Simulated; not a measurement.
# HfB2, response to strain

Start from HfB2 (space group P6/mmm, No. 191; a = 3.1457 Å, c = 3.4863 Å; relaxed with 0.1 eV smearing). Axes: x lies along a and z along c of the hexagonal cell.

Strains are applied to the cell, with the other cell strains held at zero, and any free atomic positions relax.

Calculations: PBE (PAW; 420 eV plane waves; without spin-orbit coupling).

Candidates:
(a) uniaxial strain ε_zz = −0.50 %
(b) uniaxial strain ε_zz = −1.00 %
(c) uniaxial strain ε_zz = −2.50 %

Notes on the quantities. energy relative to the base: free energy F.

Question: Estimate the energy of each relative to the base, in meV/atom.

Answer: (a) uniaxial strain ε_zz = −0.50 % (+0.3 meV/atom), (b) uniaxial strain ε_zz = −1.00 % (+1.4 meV/atom), (c) uniaxial strain ε_zz = −2.50 % (+9.0 meV/atom)

Whether these cells are dynamically stable was not tested. All final runs are without spin polarisation.
